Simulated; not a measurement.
## Worked sum: formation energy of CuI (CsCl type, Pm-3m) from the elements

Consider the formation energy of CuI (CsCl type, Pm-3m) from the elements. Reaction: I (Cmce) + Cu (fcc) → CuI (CsCl type). A negative value means that the right-hand side lies lower. The value is per atom of the solid.

CuI (CsCl type, Pm-3m), 2 atoms in the cell; this is a structure built by hand that this text hasn't matched to a measured one; metallic (partly filled levels) with PBE; spin state with PBE: run without spin. Conventional cell: a = b = c = 3.566 Å, α = β = γ = 90.00°.

Method: PAW, neutral cells at 0 K with nuclei at rest, on structures from PBE+D3(BJ). The program runs with its default PAW set. Other levels take these structures. The lattices are those relaxed with PBE+D3(BJ), so at other levels the solids can be strained, which adds to the spread. A dispersion term (D3(BJ), or D4 for r2SCAN) was computed beside these levels and is taken off wherever the name lacks it. The runs are scalar-relativistic, without spin-orbit coupling. The d electrons get no Hubbard U.

Total energies of the cells in eV, at zero smearing width. They compare only within one column; the weights balance every element.

| cell | atoms | weight | PBE | LDA |
|---|---|---|---|---|
| CuI (CsCl type) | 2 | +4 | -14136.90980 | -13910.25548 |
| I (Cmce) | 4 | −1 | -30051.49484 | -29423.38788 |
| Cu (fcc) | 1 | −4 | -6625.15759 | -6555.71271 |

PBE: 4 × (-14136.90980) − (-30051.49484) − 4 × (-6625.15759) = 4.486 eV; dividing by 8 atoms gives 0.56 eV/atom.

LDA: 4 × (-13910.25548) − (-29423.38788) − 4 × (-6555.71271) = 5.217 eV; dividing by 8 atoms gives 0.65 eV/atom.

What follows from the PBE value: A formula unit of CuI has 2 atoms, so it forms with 0.5607 × 2 = 1.121 eV, or 108.2 kJ/mol at 96.485 kJ/mol per eV.
